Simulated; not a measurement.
Base system: TaN (space group P-6m2, No. 187).

```
CELL_PARAMETERS angstrom
      2.93622     0.00000     0.00000
     -1.46811     2.54284     0.00000
      0.00000     0.00000     2.88489
ATOMIC_POSITIONS crystal
  Ta 0.00000 0.00000 0.50000
  N  0.66667 0.33333 0.00000
```

Calculations: DFT with r2SCAN, PAW potentials and a 500 eV plane-wave cutoff, scalar-relativistic without spin-orbit coupling, earlier PAW set.

For the base:

The lattice parameter a comes out as 2.936 Å.

Now apply this change: Br takes the place of N on all its sites; the structure is relaxed again.

Tabulated Pauling electronegativity and covalent radius: N 3.04, 0.71 Å; Br 2.96, 1.20 Å.

### Question
How does this affect the lattice parameter a?

### Answer
The lattice parameter a grows by 0.2064 Å, from 2.936 Å to 3.143 Å.

No phonon test of stability was made. As relaxed here, TaBr is a hypothetical phase, not in the database extracts checked. No Hubbard U is applied, and correlation can decide whether such a compound is a metal. All final runs are without spin polarisation. TaBr changed shape or symmetry markedly on relaxing and may have left the parent's structure type. This is not the structure that TaN has at room temperature and ambient pressure.
